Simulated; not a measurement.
Start of a relaxation of GaS on ZrS2 (ZrS2 octahedral (1T); with S of the lower layer towards S of the upper; layers strained to one cell):

```yaml
crystal:
  lattice:
    - [3.64892, 0.00000, 0.00000]
    - [-1.82446, 3.16006, 0.00000]
    - [0.00000, 0.00000, 28.64000]
  atoms:
    - { symbol: S, position: [0.66667, 0.33333, 0.31425] }
    - { symbol: Zr, position: [0.00000, 0.00000, 0.36487] }
    - { symbol: S, position: [0.33333, 0.66667, 0.41550] }
    - { symbol: S, position: [0.00000, 0.00000, 0.52374] }
    - { symbol: Ga, position: [0.33333, 0.66667, 0.56180] }
    - { symbol: Ga, position: [0.33333, 0.66667, 0.64770] }
    - { symbol: S, position: [0.00000, 0.00000, 0.68575] }
```

The numbers are results of PBE (plane waves to 420 eV, PAW), not measurements. Scalar-relativistic, without spin–orbit coupling. Its k-point mesh 9×9×1, Fermi–Dirac width 0.01 eV. A dipole correction is on.

Without a dispersion term the force test is met over a range of spacings. Held fixed: the whole cell; free forces relaxed under 0.012 eV/Å.

### Question
What does it relax into, and how much energy is released?

### Answer
The energy falls by 0.045 eV, and the end has space group P3m1, which the start had and the run cannot lower; the largest move of an atom within the cell is 0.607 Å (S1).

```yaml
crystal:
  lattice:
    - [3.64892, 0.00000, 0.00000]
    - [-1.82446, 3.16006, 0.00000]
    - [0.00000, 0.00000, 28.64000]
  atoms:
    - { symbol: S, position: [0.66667, 0.33333, 0.29306] }
    - { symbol: Zr, position: [0.00000, 0.00000, 0.34421] }
    - { symbol: S, position: [0.33333, 0.66667, 0.39537] }
    - { symbol: S, position: [0.00000, 0.00000, 0.53959] }
    - { symbol: Ga, position: [0.33333, 0.66667, 0.57708] }
    - { symbol: Ga, position: [0.33333, 0.66667, 0.66340] }
    - { symbol: S, position: [0.00000, 0.00000, 0.70090] }
```
